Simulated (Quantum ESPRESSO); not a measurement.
**Parameter sweep on a (100) slab of CsBr (cut from a parent of space group no. 221; 4 atoms in the cell)**

```
CELL_PARAMETERS angstrom
      4.32562     0.00000     0.00000
      0.00000     4.32562     0.00000
      0.00000     0.00000    16.48840
ATOMIC_POSITIONS crystal
  Cs 0.99424 0.01523 0.43621
  Cs 0.00451 0.99673 0.69759
  Br 0.50979 0.48623 0.30376
  Br 0.49146 0.50181 0.56243
```

Base run A: PBE, PseudoDojo standard norm-conserving (PBE) pseudopotentials (Quantum ESPRESSO), self-consistent single point.

Its settings: ecutwfc = 50 Ry; occupations = smearing; smearing = mp; degauss = 0.0147 Ry; mixing_mode = local-TF; potentials = {Cs: Cs.upf, Br: Br.upf}; K_POINTS = automatic 6 6 1 0 0 0; conv_thr = 1e-08 Ry; mixing_beta = 0.3.

The starting cell comes from a database of computed structures (which also holds hypothetical and non-ambient phases and stackings), without a prior relaxation at this level. The slab is cut from that crystal, and its faces are unrelaxed. Its atoms were displaced at random. Spin polarisation is off, though cut faces can carry moments; the slab shows no gap. The two faces of this cut differ, and no dipole correction was used. In the base run, forces exceed 1 eV/Å.

ΔF is the free energy per atom less that of run A. A dash stands where there is no value to compare (another energy zero or no entropy term, no result, no spin, no clean gap, or a mesh too coarse for one). 

Run A gave: largest force (eV/Å) 1.033; TS (meV/atom) 0.8; k-points 20; ending converged.

Runs:
- B: degauss, K_POINTS = 0.002205 Ry, automatic 4 4 1 0 0 0
- C: degauss, K_POINTS = 0.0073499 Ry, automatic 4 4 1 0 0 0
- D: degauss, K_POINTS = 0.02205 Ry, automatic 4 4 1 0 0 0
- E: degauss, K_POINTS = 0.002205 Ry, automatic 5 5 1 0 0 0
- F: degauss, K_POINTS = 0.0073499 Ry, automatic 5 5 1 0 0 0
- G: degauss, K_POINTS = 0.02205 Ry, automatic 5 5 1 0 0 0
- H: degauss, K_POINTS = 0.002205 Ry, automatic 6 6 1 0 0 0
- I: degauss, K_POINTS = 0.0073499 Ry, automatic 6 6 1 0 0 0
- J: degauss, K_POINTS = 0.02205 Ry, automatic 6 6 1 0 0 0
- K: degauss, K_POINTS = 0.002205 Ry, automatic 7 7 1 0 0 0
- L: degauss, K_POINTS = 0.0073499 Ry, automatic 7 7 1 0 0 0
- M: degauss, K_POINTS = 0.02205 Ry, automatic 7 7 1 0 0 0

**Question.** What does run F change against A?

**Answer.** The free energy rises by 2.0 meV/atom and the largest force moves little (1.033 to 1.042 eV/Å).

```json
[
 {"run": "A", "ΔF (meV/atom)": "0.00", "largest force (eV/Å)": "1.033", "TS (meV/atom)": "0.8", "k-points": "20", "ending": "converged"},
 {"run": "B", "ΔF (meV/atom)": "2.9", "largest force (eV/Å)": "1.067", "TS (meV/atom)": "0.4", "k-points": "10", "ending": "converged"},
 {"run": "C", "ΔF (meV/atom)": "1.47", "largest force (eV/Å)": "1.061", "TS (meV/atom)": "2.5", "k-points": "10", "ending": "converged"},
 {"run": "D", "ΔF (meV/atom)": "-2.4", "largest force (eV/Å)": "1.024", "TS (meV/atom)": "-0.8", "k-points": "10", "ending": "converged"},
 {"run": "E", "ΔF (meV/atom)": "3.7", "largest force (eV/Å)": "1.041", "TS (meV/atom)": "0.5", "k-points": "13", "ending": "converged"},
 {"run": "F", "ΔF (meV/atom)": "1.98", "largest force (eV/Å)": "1.042", "TS (meV/atom)": "2.9", "k-points": "13", "ending": "converged"},
 {"run": "G", "ΔF (meV/atom)": "-0.46", "largest force (eV/Å)": "1.022", "TS (meV/atom)": "-4.4", "k-points": "13", "ending": "converged"},
 {"run": "H", "ΔF (meV/atom)": "2.7", "largest force (eV/Å)": "1.026", "TS (meV/atom)": "0.5", "k-points": "20", "ending": "converged"},
 {"run": "I", "ΔF (meV/atom)": "1.21", "largest force (eV/Å)": "1.032", "TS (meV/atom)": "2.2", "k-points": "20", "ending": "converged"},
 {"run": "J", "ΔF (meV/atom)": "0.22", "largest force (eV/Å)": "1.023", "TS (meV/atom)": "-3.1", "k-points": "20", "ending": "converged"},
 {"run": "K", "ΔF (meV/atom)": "–", "largest force (eV/Å)": "–", "TS (meV/atom)": "–", "k-points": "25", "ending": "not converged"},
 {"run": "L", "ΔF (meV/atom)": "0.92", "largest force (eV/Å)": "1.034", "TS (meV/atom)": "0.9", "k-points": "25", "ending": "converged"},
 {"run": "M", "ΔF (meV/atom)": "0.25", "largest force (eV/Å)": "1.023", "TS (meV/atom)": "-2.7", "k-points": "25", "ending": "converged"}
]
```
